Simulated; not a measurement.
Consider PbI₂ in the CdI2 type structure (space group P-3m1, No. 164; a = 4.559 Å, c = 6.973 Å). Axes: x lies along a and z along c of the hexagonal cell.

It is then changed as follows: the symmetric strain tensor [0.0107 -0.0006 0.0159; -0.0006 0.0149 -0.0072; 0.0159 -0.0072 -0.0188]; the atoms relax in the strained cell.

Levels (PAW, earlier PAW set): PBE-D3(BJ) (420 eV, scalar-relativistic without spin-orbit coupling); HSE06 (420 eV, no spin-orbit coupling).

The geometry is relaxed with PBE-D3(BJ).

* **PBE-D3(BJ) band gap**: 2.15 eV

What does HSE06 give at this geometry for the band gap?

The band gap increases by 0.707 eV to 2.85 eV.

Single points use the geometry relaxed with PBE-D3(BJ). The hybrid gap comes from the SCF mesh plus the semilocal run's edge points and a few special points and is an upper bound. With I and Pb present, leaving out spin-orbit coupling can change the band edges. Stability against distortions was not tested.
